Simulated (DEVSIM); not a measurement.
Structure: Al/ZrO2/p-Ge capacitor, at 300 K.

| layer (left to right) | material | thickness (nm) | Na (cm⁻³) |
|---|---|---|---|
| 1 | ZrO2 | 3.80 | - |
| 2 | Ge | 1000 | 3.3e17 |

Metal gate on the left, work function 4.1 eV. Fixed charge at the semiconductor interface 3.7e11 cm⁻² (in units of +e); no interface traps.

Constants are typed, rounded textbook-type inputs, not results; the design itself was drawn at random and stands for no fabricated device. Values at 300 K.

| parameter | ZrO2 | Ge |
|---|---|---|
| gap (eV) | 5.7 | 0.664 |
| affinity (eV) | 2.6 | 4 |
| permittivity | 25 | 16 |
| Nc (cm⁻³) | - | 1.04e19 |
| Nv (cm⁻³) | - | 6e18 |

Simulated with DEVSIM: 1D Poisson equation in equilibrium, Boltzmann statistics, complete ionisation; no quantum confinement or tunnelling. Metal contacts follow the ideal Schottky-Mott rule: no Fermi-level pinning, no interface dipoles.

Question: Tabulate band edges, carrier densities and field at -0.15 V on the gate.

Answer: Energies count from the Fermi level of the right contact; mesh points crowd at the junctions.

```json
[
 {"x (μm)": "0.000", "Ec (eV)": "1.650", "Ev (eV)": "-4.050", "n (cm⁻³)": "< 1e2", "p (cm⁻³)": "< 1e2", "field (V/cm)": "67000"},
 {"x (μm)": "0.0008535", "Ec (eV)": "1.656", "Ev (eV)": "-4.044", "n (cm⁻³)": "< 1e2", "p (cm⁻³)": "< 1e2", "field (V/cm)": "67000"},
 {"x (μm)": "0.001900", "Ec (eV)": "1.663", "Ev (eV)": "-4.037", "n (cm⁻³)": "< 1e2", "p (cm⁻³)": "< 1e2", "field (V/cm)": "67000"},
 {"x (μm)": "0.002977", "Ec (eV)": "1.670", "Ev (eV)": "-4.030", "n (cm⁻³)": "< 1e2", "p (cm⁻³)": "< 1e2", "field (V/cm)": "67000"},
 {"x (μm)": "0.004062", "Ec (eV)": "0.279", "Ev (eV)": "-0.385", "n (cm⁻³)": "2.1e14", "p (cm⁻³)": "2.1e12", "field (V/cm)": "150000"},
 {"x (μm)": "0.005346", "Ec (eV)": "0.298", "Ev (eV)": "-0.366", "n (cm⁻³)": "1.0e14", "p (cm⁻³)": "4.2e12", "field (V/cm)": "140000"},
 {"x (μm)": "0.007787", "Ec (eV)": "0.331", "Ev (eV)": "-0.333", "n (cm⁻³)": "2.9e13", "p (cm⁻³)": "1.5e13", "field (V/cm)": "130000"},
 {"x (μm)": "0.01463", "Ec (eV)": "0.412", "Ev (eV)": "-0.252", "n (cm⁻³)": "1.2e12", "p (cm⁻³)": "3.6e14", "field (V/cm)": "110000"},
 {"x (μm)": "0.02544", "Ec (eV)": "0.505", "Ev (eV)": "-0.159", "n (cm⁻³)": "3.4e10", "p (cm⁻³)": "1.3e16", "field (V/cm)": "66000"},
 {"x (μm)": "0.04601", "Ec (eV)": "0.578", "Ev (eV)": "-0.086", "n (cm⁻³)": "2.0e9", "p (cm⁻³)": "2.1e17", "field (V/cm)": "13000"},
 {"x (μm)": "0.08510", "Ec (eV)": "0.589", "Ev (eV)": "-0.075", "n (cm⁻³)": "1.3e9", "p (cm⁻³)": "3.3e17", "field (V/cm)": "130"},
 {"x (μm)": "0.1947", "Ec (eV)": "0.589", "Ev (eV)": "-0.075", "n (cm⁻³)": "1.3e9", "p (cm⁻³)": "3.3e17", "field (V/cm)": "≈ 0"},
 {"x (μm)": "0.3679", "Ec (eV)": "0.589", "Ev (eV)": "-0.075", "n (cm⁻³)": "1.3e9", "p (cm⁻³)": "3.3e17", "field (V/cm)": "≈ 0"},
 {"x (μm)": "0.6353", "Ec (eV)": "0.589", "Ev (eV)": "-0.075", "n (cm⁻³)": "1.3e9", "p (cm⁻³)": "3.3e17", "field (V/cm)": "≈ 0"},
 {"x (μm)": "0.8515", "Ec (eV)": "0.589", "Ev (eV)": "-0.075", "n (cm⁻³)": "1.3e9", "p (cm⁻³)": "3.3e17", "field (V/cm)": "≈ 0"},
 {"x (μm)": "0.9243", "Ec (eV)": "0.589", "Ev (eV)": "-0.075", "n (cm⁻³)": "1.3e9", "p (cm⁻³)": "3.3e17", "field (V/cm)": "≈ 0"},
 {"x (μm)": "0.9625", "Ec (eV)": "0.589", "Ev (eV)": "-0.075", "n (cm⁻³)": "1.3e9", "p (cm⁻³)": "3.3e17", "field (V/cm)": "≈ 0"},
 {"x (μm)": "0.9827", "Ec (eV)": "0.589", "Ev (eV)": "-0.075", "n (cm⁻³)": "1.3e9", "p (cm⁻³)": "3.3e17", "field (V/cm)": "≈ 0"},
 {"x (μm)": "0.9954", "Ec (eV)": "0.589", "Ev (eV)": "-0.075", "n (cm⁻³)": "1.3e9", "p (cm⁻³)": "3.3e17", "field (V/cm)": "≈ 0"},
 {"x (μm)": "0.9999", "Ec (eV)": "0.589", "Ev (eV)": "-0.075", "n (cm⁻³)": "1.3e9", "p (cm⁻³)": "3.3e17", "field (V/cm)": "≈ 0"},
 {"x (μm)": "1.002", "Ec (eV)": "0.589", "Ev (eV)": "-0.075", "n (cm⁻³)": "1.3e9", "p (cm⁻³)": "3.3e17", "field (V/cm)": "≈ 0"},
 {"x (μm)": "1.004", "Ec (eV)": "0.589", "Ev (eV)": "-0.075", "n (cm⁻³)": "1.3e9", "p (cm⁻³)": "3.3e17", "field (V/cm)": "≈ 0"}
]
```
